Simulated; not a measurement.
# Step by step: reaction energy

Subject: the reaction energy. Reaction: SnO (P4/nmm) + 1/2 O2 (gas) → SnO2 (rutile). The sign is products less reactants.

SnO2 (rutile, P4₂/mnm), 6 atoms in the cell. Conventional cell: a = b = 4.7933 Å, c = 3.2303 Å, α = β = γ = 90.00°.

SnO (P4/nmm), 4 atoms in the cell; metallic (partly filled levels) with PBE. Conventional cell: a = b = 3.837 Å, c = 4.760 Å, α = β = γ = 90.00°.

Method: PAW, neutral cells at 0 K with nuclei at rest, on structures from PBE+D3(BJ). The program runs with its default PAW set. Other levels take these structures. The lattices are those relaxed with PBE+D3(BJ), so at other levels the solids can be strained, which adds to the spread. A dispersion term (D3(BJ), or D4 for r2SCAN) was computed beside these levels and is taken off wherever the name lacks it. Spin-orbit coupling is left out.

Total energies of the cells in eV, at zero smearing width. They compare only within one column; the weights balance every element.

```json
[
 {"cell": "SnO2 (rutile)", "atoms": "6", "weight": "+1", "PBE": "-14317.95818", "PBEsol": "-14143.05640"},
 {"cell": "SnO (P4/nmm)", "atoms": "4", "weight": "−1", "PBE": "-13183.37027", "PBEsol": "-13021.41065"},
 {"cell": "O2 (gas)", "atoms": "2", "weight": "−1", "PBE": "-1129.93688", "PBEsol": "-1116.56354"}
]
```

PBE: (-14317.95818) − (-13183.37027) − (-1129.93688) = -4.651 eV; dividing by 2 gives -2.33 eV.

PBEsol: (-14143.05640) − (-13021.41065) − (-1116.56354) = -5.082 eV; dividing by 2 gives -2.54 eV.

What follows from the PBE value: Per mole of the reaction as written, -2.326 eV × 96.485 = -224.4 kJ.
